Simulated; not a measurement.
We look at the formation energy of InP (CsCl type, Pm-3m) from the elements. Reaction: P (black phosphorus) + In (I4/mmm) → InP (CsCl type). The sign is products less reactants. The value is per atom of the solid.

InP (CsCl type, Pm-3m), 2 atoms in the cell; this is a structure built by hand that this text hasn't matched to a measured one, k-point mesh 10×10×10 on the run's own vectors.
```xyz
2
Lattice="3.3978 0.0000 0.0000 0.0000 3.3978 0.0000 0.0000 0.0000 3.3978" Properties=species:S:1:pos:R:3 pbc="T T T"
In     0.0000     0.0000     0.0000
P      1.6989     1.6989     1.6989
```

P (black phosphorus, Cmce), 4 atoms in the cell, k-point mesh 10×8×10 on the run's own vectors. Conventional cell: a = 3.323 Å, b = 10.194 Å, c = 4.161 Å, α = β = γ = 90.00°.

In (I4/mmm), 1 atom in the cell, k-point mesh 24×24×24 on the run's own vectors. This cell is squeezed along c compared with fcc, whereas real indium, of the same space group, is stretched along c. Conventional cell: a = 3.374 Å, b = 3.374 Å, c = 4.582 Å, α = 90.00°, β = 90.00°, γ = 90.00°.

Plane-wave PAW calculations with the program, its default PAW set, cutoff 420 eV, 500 eV for r2SCAN. The structures are at rest with PBE+D3(BJ); other levels are single points on them. Neutral cells; Fermi-Dirac smearing of at most 0.10 eV in the solids, energies taken to zero width. The lattices are those relaxed with PBE+D3(BJ), so at other levels the solids can be strained, which adds to the spread. A dispersion term (D3(BJ), or D4 for r2SCAN) was computed beside these levels and is taken off wherever the name lacks it. No zero-point or thermal terms. The runs are scalar-relativistic, without spin-orbit coupling.

Task: Give the value at the level r2SCAN+D4.

Result: 0.35 eV/atom, for P (black phosphorus) + In (I4/mmm) → InP (CsCl type).

Task: List the value at the remaining levels and say how far they part.

Result: 
```tsv
Method	value (eV/atom)	less r2SCAN+D4
PBE	0.35	0.00
PBE+D3(BJ)	0.31	-0.04
```

The levels shown span 0.04 eV/atom, from PBE+D3(BJ) (0.31) to PBE (0.35).
